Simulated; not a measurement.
Worked example: self-consistent single point of LiNbO3 (R-3c, 10 atoms in the cell) in the unnamed code

Computed with PBEsol, default PAW files made with PBE (plane waves; the unnamed code).

Input:

Unnamed-code input:
```yaml
# LiNbO3
crystal:
  lattice:
    - [2.72822100, 1.57513900, 4.44448200]
    - [-2.72822100, 1.57513900, 4.44448200]
    - [0.00000000, -3.15027800, 4.44448200]
  atoms:
    - { symbol: Li, position: [0.25000000, 0.25000000, 0.25000000] }
    - { symbol: Li, position: [0.75000000, 0.75000000, 0.75000000] }
    - { symbol: Nb, position: [0.00000000, 0.00000000, 0.00000000] }
    - { symbol: Nb, position: [0.50000000, 0.50000000, 0.50000000] }
    - { symbol: O, position: [0.77510000, 0.72490000, 0.25000000] }
    - { symbol: O, position: [0.25000000, 0.77510000, 0.72490000] }
    - { symbol: O, position: [0.72490000, 0.25000000, 0.77510000] }
    - { symbol: O, position: [0.22490000, 0.27510000, 0.75000000] }
    - { symbol: O, position: [0.75000000, 0.22490000, 0.27510000] }
    - { symbol: O, position: [0.27510000, 0.75000000, 0.22490000] }
basis:
  ecutwfc: 420.0 eV
kpoints:
  mp_grid: { grid: [8, 8, 8] }
hamiltonian:
  xc: pbesol
  pseudopotentials: { kind: paw }
scf:
  occupations: { method: methfessel_paxton, width: 0.272 eV }
output:
  forces: true
  eigenvalues: true
  stress: true
```

Log, with long lists cut:

```
WARN dft: RAYON_NUM_THREADS=1 ignored (pool sized by the plan → 1); use --threads N
Pseudopotentials: kind: paw
Pseudopotential: Li, paw, valence charge 3
Pseudopotential: Nb, paw, valence charge 13
Pseudopotential: O, paw, valence charge 6
Crystal: 10 atoms, lattice volume = 114.596 Å³
Basis set: ecut = 420 eV, 2229 PW (Γ), exchange–correlation on 80×80×80 points (8 copies of the dense FFT grid, shifted against one another)
Bands: 44, of which v1, the nominal top of the filled ones, is band 34 counted from 1 (33 counted from 0)
Symmetry: 12 space group operations
Space group: R-3c (ITA 167), of the structure as read, at distance tolerance 4.9e-5 Å
k-points: 65 of 512
PAW frozen core: Nb, regenerated for the run's functional, and the local potential with it
PAW frozen core: O, regenerated for the run's functional, and the local potential with it
Initial density: superposition of atomic densities (neutral atoms: chi_scale 0, normalization atom), corrected by the library's trained network
Initial wavefunctions: pseudopotential atomic-orbital guess
Eigensolver: davidson
Functional: x = pbesol(κ = 0.804, μ = 0.12345679012345678), c = pbesol(β = 0.046)
SCF iter   1: F=—  HF=-12771.215962 eV  |F-HF|=—  |Δ(HF+E_count)|=         —  Δρ=1.76e-2  dr2=3.18e-1  ethr=1.77e-3  ⟨swp⟩=5.3  Hψ=11199  notcnv=0
all-band conjugate gradients solve this SCF's bands
preconditioner: auto → Resta (q_TF=auto, 2.501 Å⁻¹)
SCF iter   2: F=—  HF=-12771.147106 eV  |F-HF|=—  |Δ(HF+E_count)|=   6.89e-2  S|Δr|=    0.00e0  Δρ=5.02e-3  dr2=2.02e-2  ethr=4.68e-4  ⟨swp⟩=2.0  Hψ=4521  notcnv=0
SCF iter   3: F=—  HF=-12771.142660 eV  |F-HF|=—  |Δ(HF+E_count)|=   4.45e-3  S|Δr|=    0.00e0  Δρ=1.32e-3  dr2=1.06e-3  ethr=2.98e-5  ⟨swp⟩=2.0  Hψ=3879  notcnv=0
SCF iter   4: F=—  HF=-12771.142643 eV  |F-HF|=—  |Δ(HF+E_count)|=   1.70e-5  S|Δr|=    0.00e0  Δρ=2.09e-4  dr2=4.96e-5  ethr=1.56e-6  ⟨swp⟩=2.1  Hψ=4252  notcnv=0
SCF iter   5: F=—  HF=-12771.142669 eV  |F-HF|=—  |Δ(HF+E_count)|=   2.60e-5  S|Δr|=    0.00e0  Δρ=3.47e-5  dr2=1.67e-6  ethr=7.30e-8  ⟨swp⟩=2.1  Hψ=3718  notcnv=0
SCF iter   6: F=—  HF=-12771.142669 eV  |F-HF|=—  |Δ(HF+E_count)|=   1.65e-7  S|Δr|=    0.00e0  Δρ=1.31e-5  dr2=2.22e-7  ethr=1.47e-10  ⟨swp⟩=9.5  Hψ=12096  notcnv=0
SCF iter   7: F=-12771.142669 eV  HF=-12771.142669 eV  |F-HF|=8.62e-10  |Δ(HF+E_count)|=   6.36e-8  S|Δr|=    0.00e0  Δρ=1.66e-6  dr2=5.05e-9  ethr=1.47e-10  ⟨swp⟩=4.4  Hψ=8923  notcnv=0
SCF 1 converged in 7 iterations: F = -12771.142669 eV  dr2 = 5.05e-9
SCF converged after 7 iterations
Stability not checked (fill_not_monotonic)
Free energy (F): -12771.142669 eV
Harris-Foulkes:  -12771.142669 eV  (|F-HF|=8.62e-10)
Internal energy: -12771.142670 eV  (E = F + TS)
E sigma→0 (E₀):  -12771.142669 eV
Entropy (-TS):   0.000001 eV (0.000 meV/atom)
Fermi energy:    8.082638 eV
Step filling:    the computed levels leave a gap of 1.8691 eV = 6.9 smearing widths
--- Per-component energies (eV) ---
  E_band       = -574.580893
  E_kinetic    = 1892.804870
  E_local      = -4891.979859  (includes V_loc(G=0)·N_el)
  E_nonlocal   = 454.405461
  E_hartree    = 1720.395467
  E_xc         = -810.946118
  E_vxc        = -1018.033638  (∫ρ·V_xc dr)
  E_paw        = -6986.362496  (= ΣΔE_a)
  E_vpaw       = -452.586555  (= ΣTr[D̂ρ^β])
  E_aug_tail   = 0.014722  (compensation charges beyond the density's cutoff)
  E_ewald      = -4150.063864
  E_core_change = 0.589145  (= ΣΔE_core)
  E_smearing   = 0.000001  (= −TS)
  E_closure    = -0.000000  (closes the sum)
  Σ components = -12771.142669   (vs F -12771.142669, Δ=0.00e0)
--- Forces (eV/Å), atoms counted from 1 ---
  atom   1  Li     0.00000000     0.00000000     0.00000000
  atom   2  Li    -0.00000000    -0.00000000    -0.00000000
  atom   3  Nb     0.00000000     0.00000000     0.00000000
  atom   4  Nb     0.00000000     0.00000000    -0.00000000
  atom   5  O      0.38426450    -0.00000000     0.00000000
  atom   6  O     -0.19213225     0.33278281    -0.00000000
  atom   7  O     -0.19213225    -0.33278281    -0.00000000
  atom   8  O     -0.38426450    -0.00000000    -0.00000000
  atom   9  O      0.19213225    -0.33278281     0.00000000
  atom  10  O      0.19213225     0.33278281     0.00000000
  max |Σ_I F_I| component: 1.11e-16 eV/Å
--- Stress (GPa, compression-positive) ---
       10.048224       0.000000       0.000000
        0.000000      10.048224      -0.000000
        0.000000      -0.000000      10.999663
  P = ⅓ Tr σ = 10.3654 GPa (103.654 kbar)
  The stress holds the Pulay correction. Without it, at fixed plane waves, as pw.x and ABINIT print it: P = 9.7056 GPa
--- Band table (eV; the first three rows and the last of 65) ---
  k-point 0: bands = ["-47.1975", "-47.1861", "-37.4695", "-37.4685", "-23.6533", "-23.6533", "-23.6506", "-23.4539", "-23.4539", "-23.4529", "-10.3833", "-9.8759", "-9.8759", "-8.4305", "-8.4305", "-8.4209", "1.3037", "1.3037", "1.9340", "1.9340", [...]
  k-point 1: bands = ["-47.1970", "-47.1865", "-37.4695", "-37.4685", "-23.6463", "-23.6460", "-23.6434", "-23.4620", "-23.4618", "-23.4607", "-10.3188", "-9.8292", "-9.8289", "-8.5178", "-8.4971", "-8.4886", "1.4461", "1.4465", "2.0101", "2.0263", [...]
  k-point 2: bands = ["-47.1958", "-47.1877", "-37.4694", "-37.4686", "-23.6260", "-23.6251", "-23.6228", "-23.4850", "-23.4841", "-23.4829", "-10.1320", "-9.6935", "-9.6923", "-8.7601", "-8.6797", "-8.6725", "1.8470", "1.8493", "2.2246", "2.3039", [...]
  k-point 64: bands = ["-47.1917", "-47.1917", "-37.4690", "-37.4690", "-23.5558", "-23.5558", "-23.5557", "-23.5557", "-23.5557", "-23.5557", "-9.4812", "-9.4812", "-9.2184", "-9.2184", "-9.2184", "-9.2184", "3.0136", "3.0136", "3.0679", "3.0679", [...]
```

The run converged in 7 iterations.

The starting cell was generated: these elements placed on a structure prototype, without a prior relaxation; it need not be a known phase or ordering of this composition. Its lattice was rescaled by a random factor within 2.5 % of one. With a pressure of about 10 GPa the cell is away from its equilibrium volume at this level. The unnamed code's pressure includes its estimate of the finite-basis (Pulay) stress. Without the estimate this run gives 9.71 GPa.
